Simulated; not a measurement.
## La2O3: La → Ba

Consider La2O3 (space group P-3m1, No. 164; a = 3.940 Å, c = 6.188 Å).

The change: every La is replaced by Ba; the structure is relaxed again.

Level of theory: PBE (plane waves to 420 eV, PAW, spin-orbit coupling left out). k-mesh 13×13×7 (Γ-centred); smearing 0.05 eV (Fermi–Dirac), for the changed cell.

| quantity | base | changed | shift |
|---|---|---|---|
| density | 6.50 g/cm³ | 5.11 g/cm³ | -1.39 g/cm³ |
| lattice parameter a | 3.940 Å | 4.311 Å | +0.3705 Å |
| c/a ratio | 1.570 | 1.510 | -0.060 |
| space group | P-3m1 (No. 164) | P-3m1 (No. 164) | – |
| shortest interatomic distance | 2.370 Å | 2.588 Å | +0.218 Å |
| band gap | 3.83 eV | zero | – |
| magnetic state | not spin-polarised | ferromagnetic | – |
| largest site moment | 0.00 μB | 0.75 μB | +0.75 μB |

Final structure:

```
Ba2O3
1.0
    4.31074     0.00000     0.00000
   -2.15537     3.73321     0.00000
    0.00000     0.00000     6.50989
Ba O
2 3
Cartesian
  0.00000   2.48881   1.57302
  2.15537   1.24440   4.93688
  0.00000   0.00000   0.00000
  0.00000   2.48881   4.22641
  2.15537   1.24440   2.28348
```

Cost of the whole job for the changed cell (relaxation, final SCF and bands): about 8 core-minutes (a rough figure).

The magnetic state is the one reached from the starting moments; the real material's order can differ, and small cells can't hold many antiferromagnetic ones. Stability against distortions was not tested. As relaxed here, Ba2O3 is a hypothetical phase, not in the database extracts checked.

The program is a quantum-chemistry and plane-wave code.
